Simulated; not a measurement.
Ir_Ga in metastable alpha Ga2O3: one set of geometries, relaxed with PBE, evaluated (PAW, plane waves to 420 eV, 500 eV under r2SCAN) with PBE, r2SCAN.

Cell and caveats: 120-site cell; 2×2×2 Γ-centred k-points; start: the Ga site; charged states image-corrected; no spin–orbit coupling; not converged in cell size; flagged in the runs: a host whose relaxation on this sampling wasn't shown to rest.

```tsv
quantity	PBE	r2SCAN
host gap (eV)	2.40	3.08
ε(+2/+1) above the VBM (eV)	0.84	not settled
largest moment on one atom at charge +1 (μB)	0.46	0.50
```

PBE narrows the gap by 0.68 eV against r2SCAN, the highest level run.

The program is a quantum-chemistry and plane-wave code.
